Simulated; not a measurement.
Amorphous cells of 8 compositions: the gap between the highest filled and lowest empty level at the zone centre, by PBE and by a single point of HSE06 on the same geometry (PBE, scalar-relativistic without spin-orbit coupling (plane waves to 420 eV, PAW); exact exchange cut at the cells' faces). The networks come from melt-quench runs on the CHGNet potential at compositions and starting densities chosen by hand, with anions pushed apart in the CHGNet dynamics, and DFT then relaxed them. The cells are small and were quenched far faster than real films, so single cells scatter. Defect or tail levels can set these gaps. The rows are the first to finish with both values and no moments.

```csv
cell,PBE gap x (eV),HSE06 gap y (eV)
"A (In10Ga10Zn10O40, 5.81 g/cm3)",0.64,2.17
"B (Hf18O35, 9.47 g/cm3)",0.80,1.54
"C (In6Ga12Zn6O33, 5.51 g/cm3)",0.88,2.47
"D (W24O72, 6.46 g/cm3)",1.92,withheld
"E (Ti30O60, 3.29 g/cm3)",2.84,4.33
"F (Al32O48, 2.95 g/cm3)",3.68,5.38
"G (Hf10Si10O40, 5.12 g/cm3)",4.33,5.93
"H (Hf6Si14O40, 4.35 g/cm3)",4.61,6.29
```

**Question.** Fit a straight line through the 7 full rows and predict the withheld value for D (W24O72, 6.46 g/cm3).

**Answer.** Means: x = 2.540, y = 4.016. Slope = Σ(Δx Δy) / Σ(Δx²) = 20.16 / 18.27 = 1.1; the r.m.s. residual is 0.259. Prediction: 4.016 + 1.1 × (1.92 − 2.540) = 3.33. The run gave 3.17, 0.16 below the line.
